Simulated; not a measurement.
The reference is KBr in the rock salt structure (space group Fm-3m, No. 225; a = 6.549 Å). Axes: x, y, z lie along the cube axes.

Calculations: PBEsol (plane waves to 420 eV, PAW, spin-orbit coupling left out).

For the base:

| Quantity | Result |
|---|---|
| Valley order | Γ 4.34 eV; X along ⟨100⟩ 5.72 eV |

It is then changed as follows: compressive biaxial strain of 0.42 % in the plane normal to [111], as in epitaxy on a mismatched substrate; the out-of-plane cell vector and the atoms relax.

Problem. What happens to the valley order and out-of-plane strain?

Solution. The valley order (the lowest conduction-band minima on the path, energy above the VBM, named in the base's zone) changes from Γ 4.34 eV; X along ⟨100⟩ 5.72 eV to Γ 4.34 eV; X along [010] 5.71 eV; the out-of-plane strain is +0.50 %.

The levels and masses belong to the bands next to the band gap. No phonon test of stability was made.

The program is a quantum-chemistry and plane-wave code.
